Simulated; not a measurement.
Consider the following.

```yaml
crystal:
  lattice:
    - [3.23769, 0.00000, 0.00000]
    - [-1.61885, 2.80392, 0.00000]
    - [0.00000, 0.00000, 12.36943]
  atoms:
    - { symbol: Se, position: [0.66667, 0.33333, 0.36450] }
    - { symbol: W, position: [0.33333, 0.66667, 0.50000] }
    - { symbol: Se, position: [0.66667, 0.33333, 0.63550] }
    - { symbol: Se, position: [0.00000, 0.00000, 0.86439] }
    - { symbol: W, position: [0.66667, 0.33333, 0.00000] }
    - { symbol: Se, position: [0.00000, 0.00000, 0.13561] }
```

No spin polarisation.

Method: plane-wave PAW DFT at the PBEsol-D3(BJ) level (unnamed code 420 eV), no spin-orbit coupling, earlier PAW set. Settings: 12×12×3 k-points, 0.05 eV Fermi–Dirac smearing.

Problem. Predict the gap character and band gap.

Solution. 
- Gap character (in this cell's own zone, which can be folded) = indirect, Γ → K–Γ (41 % along)
- Band gap = 0.71 eV

Spin-orbit coupling, missing from the scalar runs, can matter with W. Stability against distortions was not tested. The cell was made from WSe2 in the 2H-MoS2 type structure (space group P6_3/mmc, No. 194; layered, stacked along the Cartesian z axis) by this change: the layers are restacked (two layers a cell, second shifted by a/√3 one way, start P-6m2; a/√3 is a third of the long diagonal of a hexagonal layer's cell, and shifts in brackets are in units of the in-plane vectors) and relaxed.
